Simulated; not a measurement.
Start of a relaxation of wurtzite BeO (1 0 0) on zinc-blende InP (0 0 1) (film strained to the substrate, faces as cut), prepared with a machine-learned potential:

```yaml
crystal:
  lattice:
    - [8.42871, 0.00000, -0.00563]
    - [0.00000, 4.21436, 0.00370]
    - [-3.18022, 0.02585, 30.74493]
  atoms:
    - { symbol: In, position: [0.55358, 0.95931, 0.14927] }
    - { symbol: In, position: [0.05062, 0.95639, 0.14623] }
    - { symbol: In, position: [0.75362, 0.35409, 0.04874] }
    - { symbol: In, position: [0.26661, 0.41252, 0.05682] }
    - { symbol: In, position: [0.62478, 0.96045, 0.33722] }
    - { symbol: In, position: [0.12587, 0.96023, 0.33865] }
    - { symbol: In, position: [0.84072, 0.46131, 0.24289] }
    - { symbol: In, position: [0.33714, 0.46181, 0.24189] }
    - { symbol: In, position: [0.69797, 0.93853, 0.52937] }
    - { symbol: In, position: [0.19763, 0.93979, 0.52643] }
    - { symbol: In, position: [0.90925, 0.45570, 0.43234] }
    - { symbol: In, position: [0.41454, 0.45573, 0.43248] }
    - { symbol: P, position: [0.53775, 0.45692, 0.10057] }
    - { symbol: P, position: [0.02094, 0.45502, 0.09753] }
    - { symbol: P, position: [0.60600, 0.46105, 0.28963] }
    - { symbol: P, position: [0.10823, 0.46072, 0.29057] }
    - { symbol: P, position: [0.31635, 0.96141, 0.19395] }
    - { symbol: P, position: [0.82318, 0.96068, 0.19490] }
    - { symbol: P, position: [0.68072, 0.44362, 0.48173] }
    - { symbol: P, position: [0.17976, 0.44339, 0.47970] }
    - { symbol: P, position: [0.39536, 0.95629, 0.38592] }
    - { symbol: P, position: [0.89204, 0.95630, 0.38578] }
    - { symbol: Be, position: [0.74279, 0.84536, 0.64675] }
    - { symbol: Be, position: [0.07559, 0.84586, 0.64641] }
    - { symbol: Be, position: [0.40974, 0.84587, 0.64642] }
    - { symbol: Be, position: [0.90328, 0.37335, 0.63090] }
    - { symbol: Be, position: [0.23680, 0.37306, 0.63096] }
    - { symbol: Be, position: [0.57025, 0.37335, 0.63090] }
    - { symbol: O, position: [0.74354, 0.23397, 0.64871] }
    - { symbol: O, position: [0.07677, 0.23383, 0.64854] }
    - { symbol: O, position: [0.41016, 0.23383, 0.64855] }
    - { symbol: O, position: [0.90093, 0.73003, 0.62522] }
    - { symbol: O, position: [0.23460, 0.72984, 0.62520] }
    - { symbol: O, position: [0.56831, 0.73003, 0.62523] }
    - { symbol: Be, position: [0.60590, 0.84525, 0.72551] }
    - { symbol: Be, position: [0.93953, 0.84525, 0.72551] }
    - { symbol: Be, position: [0.27267, 0.84523, 0.72546] }
    - { symbol: Be, position: [0.76370, 0.34877, 0.70183] }
    - { symbol: Be, position: [0.09698, 0.34867, 0.70172] }
    - { symbol: Be, position: [0.43036, 0.34867, 0.70173] }
    - { symbol: O, position: [0.60601, 0.23071, 0.72548] }
    - { symbol: O, position: [0.93939, 0.23071, 0.72547] }
    - { symbol: O, position: [0.27264, 0.23068, 0.72543] }
    - { symbol: O, position: [0.76335, 0.73118, 0.70088] }
    - { symbol: O, position: [0.09659, 0.73117, 0.70079] }
    - { symbol: O, position: [0.43004, 0.73118, 0.70080] }
    - { symbol: Be, position: [0.46836, 0.84462, 0.80199] }
    - { symbol: Be, position: [0.80182, 0.84463, 0.80198] }
    - { symbol: Be, position: [0.13517, 0.84460, 0.80202] }
    - { symbol: Be, position: [0.62566, 0.34494, 0.77721] }
    - { symbol: Be, position: [0.95911, 0.34493, 0.77721] }
    - { symbol: Be, position: [0.29231, 0.34492, 0.77719] }
    - { symbol: O, position: [0.46835, 0.22939, 0.80192] }
    - { symbol: O, position: [0.80180, 0.22938, 0.80191] }
    - { symbol: O, position: [0.13511, 0.22937, 0.80194] }
    - { symbol: O, position: [0.62570, 0.72973, 0.77727] }
    - { symbol: O, position: [0.95911, 0.72968, 0.77726] }
    - { symbol: O, position: [0.29234, 0.72970, 0.77724] }
    - { symbol: Be, position: [0.33054, 0.84641, 0.87753] }
    - { symbol: Be, position: [0.66376, 0.84648, 0.87733] }
    - { symbol: Be, position: [0.99728, 0.84637, 0.87749] }
    - { symbol: Be, position: [0.48784, 0.34359, 0.85368] }
    - { symbol: Be, position: [0.82174, 0.34361, 0.85367] }
    - { symbol: Be, position: [0.15491, 0.34355, 0.85375] }
    - { symbol: O, position: [0.33090, 0.22891, 0.87840] }
    - { symbol: O, position: [0.66414, 0.22888, 0.87828] }
    - { symbol: O, position: [0.99760, 0.22892, 0.87839] }
    - { symbol: O, position: [0.48808, 0.72905, 0.85371] }
    - { symbol: O, position: [0.82156, 0.72906, 0.85370] }
    - { symbol: O, position: [0.15487, 0.72901, 0.85376] }
    - { symbol: Be, position: [0.19091, 0.86946, 0.94829] }
    - { symbol: Be, position: [0.52436, 0.86943, 0.94829] }
    - { symbol: Be, position: [0.85722, 0.86906, 0.94816] }
    - { symbol: Be, position: [0.35184, 0.34243, 0.93289] }
    - { symbol: Be, position: [0.68457, 0.34176, 0.93229] }
    - { symbol: Be, position: [0.01833, 0.34232, 0.93278] }
    - { symbol: O, position: [0.19301, 0.22587, 0.95413] }
    - { symbol: O, position: [0.52683, 0.22597, 0.95400] }
    - { symbol: O, position: [0.85928, 0.22577, 0.95383] }
    - { symbol: O, position: [0.35081, 0.73049, 0.93068] }
    - { symbol: O, position: [0.68410, 0.73035, 0.93043] }
    - { symbol: O, position: [0.01745, 0.73028, 0.93065] }
```

These are PBE (plane waves to 420 eV, PAW) values and carry that method's errors. Spin–orbit coupling is left out; the runs are not spin-polarised. Its k-point mesh 3×6×1, Fermi–Dirac width 0.05 eV.

Held fixed: cell quantities a, b, gamma; free forces relaxed under 0.04 eV/Å.

Task: What does it relax into, and how much energy is released?

Result: The energy falls by 1.555 eV, and the end has space group P1.

```yaml
crystal:
  lattice:
    - [8.42871, 0.00009, 0.00225]
    - [-0.00002, 4.21316, -0.10035]
    - [-3.15157, -0.73304, 30.59585]
  atoms:
    - { symbol: In, position: [0.54897, 0.92290, 0.14321] }
    - { symbol: In, position: [0.04419, 0.92425, 0.14358] }
    - { symbol: In, position: [0.76017, 0.06822, 0.04251] }
    - { symbol: In, position: [0.26483, 0.50167, 0.06002] }
    - { symbol: In, position: [0.61975, 0.98877, 0.33886] }
    - { symbol: In, position: [0.11845, 0.98552, 0.33866] }
    - { symbol: In, position: [0.83308, 0.45002, 0.24192] }
    - { symbol: In, position: [0.33294, 0.45070, 0.24059] }
    - { symbol: In, position: [0.57353, 0.03144, 0.52349] }
    - { symbol: In, position: [0.23045, 0.07251, 0.53658] }
    - { symbol: In, position: [0.90972, 0.52910, 0.43686] }
    - { symbol: In, position: [0.40499, 0.51535, 0.43593] }
    - { symbol: P, position: [0.55301, 0.40122, 0.09256] }
    - { symbol: P, position: [0.00216, 0.40269, 0.09302] }
    - { symbol: P, position: [0.59976, 0.47135, 0.29011] }
    - { symbol: P, position: [0.10248, 0.46856, 0.28992] }
    - { symbol: P, position: [0.31488, 0.93310, 0.19149] }
    - { symbol: P, position: [0.81479, 0.93337, 0.19345] }
    - { symbol: P, position: [0.67861, 0.52317, 0.48612] }
    - { symbol: P, position: [0.17412, 0.55767, 0.48622] }
    - { symbol: P, position: [0.38674, 0.99970, 0.38730] }
    - { symbol: P, position: [0.88764, 0.01089, 0.38775] }
    - { symbol: Be, position: [0.74646, 0.78729, 0.64551] }
    - { symbol: Be, position: [0.07960, 0.78792, 0.64548] }
    - { symbol: Be, position: [0.41297, 0.78815, 0.64572] }
    - { symbol: Be, position: [0.90864, 0.31577, 0.63242] }
    - { symbol: Be, position: [0.24011, 0.30630, 0.62820] }
    - { symbol: Be, position: [0.57318, 0.31345, 0.63160] }
    - { symbol: O, position: [0.74689, 0.17617, 0.64753] }
    - { symbol: O, position: [0.08022, 0.17623, 0.64780] }
    - { symbol: O, position: [0.41409, 0.17645, 0.64816] }
    - { symbol: O, position: [0.90501, 0.66487, 0.62465] }
    - { symbol: O, position: [0.23885, 0.66490, 0.62525] }
    - { symbol: O, position: [0.57211, 0.66494, 0.62474] }
    - { symbol: Be, position: [0.60907, 0.81629, 0.72506] }
    - { symbol: Be, position: [0.94292, 0.81618, 0.72498] }
    - { symbol: Be, position: [0.27584, 0.81623, 0.72499] }
    - { symbol: Be, position: [0.76685, 0.31231, 0.70143] }
    - { symbol: Be, position: [0.10151, 0.31231, 0.70100] }
    - { symbol: Be, position: [0.43266, 0.31236, 0.70105] }
    - { symbol: O, position: [0.60935, 0.20335, 0.72525] }
    - { symbol: O, position: [0.94273, 0.20332, 0.72512] }
    - { symbol: O, position: [0.27590, 0.20316, 0.72533] }
    - { symbol: O, position: [0.76691, 0.69454, 0.70082] }
    - { symbol: O, position: [0.10023, 0.69465, 0.70085] }
    - { symbol: O, position: [0.43371, 0.69481, 0.70095] }
    - { symbol: Be, position: [0.47105, 0.84530, 0.80195] }
    - { symbol: Be, position: [0.80497, 0.84536, 0.80196] }
    - { symbol: Be, position: [0.13799, 0.84534, 0.80204] }
    - { symbol: Be, position: [0.62866, 0.33660, 0.77708] }
    - { symbol: Be, position: [0.96222, 0.33659, 0.77701] }
    - { symbol: Be, position: [0.29519, 0.33654, 0.77706] }
    - { symbol: O, position: [0.47112, 0.23035, 0.80203] }
    - { symbol: O, position: [0.80501, 0.23043, 0.80202] }
    - { symbol: O, position: [0.13796, 0.23042, 0.80214] }
    - { symbol: O, position: [0.62894, 0.72182, 0.77752] }
    - { symbol: O, position: [0.96235, 0.72177, 0.77744] }
    - { symbol: O, position: [0.29532, 0.72169, 0.77750] }
    - { symbol: Be, position: [0.33287, 0.87430, 0.87785] }
    - { symbol: Be, position: [0.66636, 0.87432, 0.87751] }
    - { symbol: Be, position: [0.99966, 0.87454, 0.87800] }
    - { symbol: Be, position: [0.49047, 0.36149, 0.85401] }
    - { symbol: Be, position: [0.82451, 0.36158, 0.85405] }
    - { symbol: Be, position: [0.15745, 0.36149, 0.85419] }
    - { symbol: O, position: [0.33300, 0.25711, 0.87893] }
    - { symbol: O, position: [0.66649, 0.25705, 0.87834] }
    - { symbol: O, position: [0.00059, 0.25734, 0.87900] }
    - { symbol: O, position: [0.49034, 0.74857, 0.85417] }
    - { symbol: O, position: [0.82477, 0.74865, 0.85419] }
    - { symbol: O, position: [0.15747, 0.74865, 0.85440] }
    - { symbol: Be, position: [0.19261, 0.92423, 0.94793] }
    - { symbol: Be, position: [0.52663, 0.92406, 0.94744] }
    - { symbol: Be, position: [0.85791, 0.92322, 0.94822] }
    - { symbol: Be, position: [0.35437, 0.38878, 0.93394] }
    - { symbol: Be, position: [0.68671, 0.38895, 0.93294] }
    - { symbol: Be, position: [0.02062, 0.38928, 0.93399] }
    - { symbol: O, position: [0.19576, 0.28083, 0.95578] }
    - { symbol: O, position: [0.52890, 0.28034, 0.95445] }
    - { symbol: O, position: [0.86093, 0.28155, 0.95427] }
    - { symbol: O, position: [0.35319, 0.77580, 0.93198] }
    - { symbol: O, position: [0.68592, 0.77522, 0.93078] }
    - { symbol: O, position: [0.01998, 0.77634, 0.93217] }
```
